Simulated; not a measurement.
Here is the system:

End structure of a constructed model of the (111)A surface of zinc-blende InP (in the relaxation 2 In–In bonds formed; like top atoms buckled by 1.1 Å), In-terminated, In trimer, 2x2 (bottom of the slab: 3 H on 4 bottom sites):

```
CELL_PARAMETERS angstrom
      8.42871     0.00000     0.00000
     -4.21436     7.29948     0.00000
      0.00000     0.00000    31.50000
ATOMIC_POSITIONS crystal
  P  0.00178 0.99729 0.30707
  P  0.49545 0.99773 0.30732
  P  0.00178 0.50449 0.30707
  P  0.49950 0.49975 0.29069
  In 0.34567 0.19229 0.32872
  In 0.83363 0.16682 0.32954
  In 0.34567 0.65338 0.32872
  In 0.80669 0.65334 0.32891
  P  0.33333 0.16667 0.41086
  P  0.83333 0.16667 0.41086
  P  0.33333 0.66667 0.41086
  P  0.83333 0.66667 0.41086
  In 0.16667 0.33333 0.43817
  In 0.66667 0.33333 0.43817
  In 0.16667 0.83333 0.43817
  In 0.66667 0.83333 0.43817
  P  0.16710 0.33355 0.52024
  P  0.66830 0.33154 0.51994
  P  0.16066 0.83033 0.52048
  P  0.66830 0.83676 0.51994
  In 0.00038 0.00343 0.54898
  In 0.49417 0.99709 0.54686
  In 0.00038 0.49695 0.54898
  In 0.50248 0.50124 0.54524
  P  0.00216 0.01445 0.63264
  P  0.49212 0.99606 0.62787
  P  0.00216 0.48771 0.63264
  P  0.49595 0.49797 0.62695
  In 0.33900 0.17194 0.66121
  In 0.80793 0.15397 0.66606
  In 0.33900 0.66706 0.66121
  In 0.83782 0.66891 0.63953
  H  0.99787 0.00210 0.26185
  H  0.50398 0.00199 0.26209
  H  0.99787 0.49578 0.26185
  In 0.54851 0.20702 0.73713
  In 0.54851 0.84149 0.73713
  In 0.86743 0.18372 0.77108
```

Set-up: 38 atoms, 15.4 Å thick at the start with caps and adatoms; mesh 3x3x1; 0.025 eV smearing; dipole correction on; single point; on the structure that PBE left under its start's symmetry; no spin, no spin-orbit, no U. It is one candidate, not shown to be the stable structure of the face.

**Question.** Give the gap of the slab on its k-mesh at the level r2SCAN, at the PBE geometry run with an electronic-structure code.

**Answer.** 0.41 eV

**Question.** Predict the highest filled level below the top vacuum level from r2SCAN, at the PBE geometry.

**Answer.** 4.37 eV
